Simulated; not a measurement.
# Ru, response to strain

The parent structure is Ru in the hcp (Mg type) structure (space group P6_3/mmc, No. 194; a = 2.7219 Å, c = 4.2940 Å; relaxed with 0.1 eV smearing). Axes: x lies along a and z along c of the hexagonal cell.

Strains are applied to the cell and any free atomic positions relax; under biaxial strain the out-of-plane vector relaxes too.

Level of theory: PBE, PAW, cutoff 420 eV, no spin-orbit coupling.

| case | out-of-plane strain | shortest interatomic distance |
|---|---|---|
| base | – | 266.1 pm |
| biaxial strain −3.00 %, plane normal [001], relaxed out of plane | +1.64 % | (withheld) |
| biaxial strain −2.50 %, plane normal [001], relaxed out of plane | +1.36 % | (withheld) |
| biaxial strain −2.00 %, plane normal [001], relaxed out of plane | (withheld) | 266.1 pm |
| biaxial strain −1.50 %, plane normal [001], relaxed out of plane | +0.81 % | 266.1 pm |
| biaxial strain +0.50 %, plane normal [001], relaxed out of plane | -0.27 % | 266.1 pm |
| biaxial strain +1.00 %, plane normal [001], relaxed out of plane | (withheld) | 266.1 pm |
| biaxial strain +2.00 %, plane normal [001], relaxed out of plane | -1.07 % | 266.1 pm |
| biaxial strain +2.50 %, plane normal [001], relaxed out of plane | -1.34 % | 266.1 pm |
| biaxial strain +3.00 %, plane normal [001], relaxed out of plane | -1.61 % | 266.1 pm |

Q: What belongs in the blanks?

A: 
- biaxial strain −3.00 %, plane normal [001], relaxed out of plane, shortest interatomic distance: 264.0 pm
- biaxial strain −2.50 %, plane normal [001], relaxed out of plane, shortest interatomic distance: 265.4 pm
- biaxial strain −2.00 %, plane normal [001], relaxed out of plane, out-of-plane strain: +1.08 %
- biaxial strain +1.00 %, plane normal [001], relaxed out of plane, out-of-plane strain: -0.54 %

Whether these cells are dynamically stable was not tested. The final runs are not spin-polarised.
